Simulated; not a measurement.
**PtS2: pressure series**

Base system: PtS2 in the CdI2 type structure (space group P-3m1, No. 164; layered).

```cif
data_PtS2
_chemical_formula_sum 'Pt1 S2'
_space_group_name_H-M_alt 'P-3m1'
_space_group_IT_number 164
_space_group_name_Hall '-P 3 2"'
_cell_length_a 3.55961
_cell_length_b 3.55961
_cell_length_c 4.38429
_cell_angle_alpha 90.000
_cell_angle_beta 90.000
_cell_angle_gamma 120.000
loop_
_atom_site_label
_atom_site_type_symbol
_atom_site_symmetry_multiplicity
_atom_site_Wyckoff_symbol
_atom_site_fract_x
_atom_site_fract_y
_atom_site_fract_z
_atom_site_occupancy
Pt1 Pt 1 a 0.00000 0.00000 0.00000 1
S1 S 2 d 0.33333 0.66667 0.27114 1
```

Cell and atoms are relaxed at each pressure. At this level of theory the layers collapse towards each other: the base cell's c is far shorter than that of real PtS2 (typically about 5.04 Å), and it has no band gap, whereas real bulk PtS2 is a semiconductor. The c/a ratios and their response to pressure belong to this collapsed state.

Level of theory: PBEsol-D3(BJ)/PAW, no spin-orbit coupling.

```csv
change,lattice parameter a,c/a ratio
base,3.560 Å,1.232
pressure −2 GPa,3.570 Å,1.261
pressure −1 GPa,3.565 Å,1.244
pressure 0.3 GPa,3.558 Å,1.229
pressure 0.7 GPa,3.556 Å,1.225
pressure 1.5 GPa,3.552 Å,1.218
pressure 3 GPa,3.544 Å,1.207
pressure 5 GPa,3.534 Å,1.196
pressure 7.5 GPa,3.521 Å,1.185
pressure 10 GPa,3.509 Å,1.176
```

Load acts through the strain it causes; cell and atoms are relaxed under it. Stability against distortions was not tested. Competing high-pressure phases were not computed. The final runs are not spin-polarised.
